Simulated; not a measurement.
How far PBE and PBEsol part for hypothetical P6_3mc GeSe

The parent structure is GeSe started in the wurtzite structure, which relaxes at both levels to a strongly flattened form with nearly planar Ge–Se layers (space group P6_3mc, No. 186; a = 4.790 Å, c = 5.863 Å; a hypothetical phase, not in the database extracts checked).

(Cell as relaxed with PBE.)

Levels (PAW): PBE (420 eV, no SOC); PBEsol (420 eV, scalar-relativistic without spin-orbit coupling).

Each level relaxes its own structure.

```json
[
 {"quantity": "volume per atom", "PBE": "29.13 Å³", "PBEsol": "27.31 Å³"},
 {"quantity": "lattice parameter a", "PBE": "4.790 Å", "PBEsol": "4.710 Å"},
 {"quantity": "lattice parameter c", "PBE": "5.863 Å", "PBEsol": "5.685 Å"},
 {"quantity": "band gap", "PBE": "0.92 eV", "PBEsol": "0.54 eV"},
 {"quantity": "gap character", "PBE": "indirect, M–K (60 % along) → K–Γ (73 % along)", "PBEsol": "indirect, H → K–Γ (73 % along)"}
]
```

PBE's volume per atom lies 1.82 Å³ above PBEsol's (6.7 %); PBE's lattice parameter a lies 0.080 Å above PBEsol's (1.7 %); PBE's lattice parameter c lies 0.178 Å above PBEsol's (3.1 %); PBE's band gap lies 0.38 eV above PBEsol's; both gaps are indirect with the conduction-band minimum on K–Γ, but the valence-band maximum is at H in PBEsol and on M–K in PBE, where H lies only about 3 meV lower. Neither level is exact; PBEsol is the comparison here, not a measurement.

No phonon test of stability was made.
